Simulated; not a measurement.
Consider a (110) superlattice of 14 layers of GaSb and 4 of HgSe (both in the zinc blende type), in-plane lattice that of HgSe; the cell holds Ga14Sb14Hg4Se4.

These are PBE (plane waves to 420 eV, PAW) values and carry that method's errors. No spin–orbit coupling; with elements this heavy it can move edges by tenths of an eV. Its k-point mesh 7×5×1, Fermi–Dirac width 0.01 eV.

Predict its period and gap.


| Quantity | Result |
|---|---|
| period | 39.47 Å |
| in-plane lattice vector | 4.428 Å |
| strain of bulk GaSb held on this lattice, in plane and along the normal | +0.76 and +0.68 %, then -0.34 % |
| PBE gap of the superlattice over the mesh and listed points off it | under 0.05 eV |
